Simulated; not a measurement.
# The (0001) surface of hcp Co, ferromagnetic, top plane shifted to the other hollow (bottom of the slab: a bare face, its two planes held)

Level of theory: PBE (plane waves to 420 eV, PAW).

Set-up: 6 atoms, 10.6 Å thick at the start with caps and adatoms (thin: gaps and levels are the slab's own); mesh 17x17x1; 0.1 eV smearing; dipole correction on; 2 atoms held, the rest relaxed; held to the start's symmetry, so lower structures may exist; spin-polarised, ferromagnetic; orders that need a larger cell were not tried, no spin-orbit, no U. It is one candidate, not shown to be the stable structure of the face.

```yaml
work_function_of_the_top_face: 5.03 eV
magnetic_moment_of_the_cell: 10.01 μB
cost: around 6 core-minutes (rough)
```
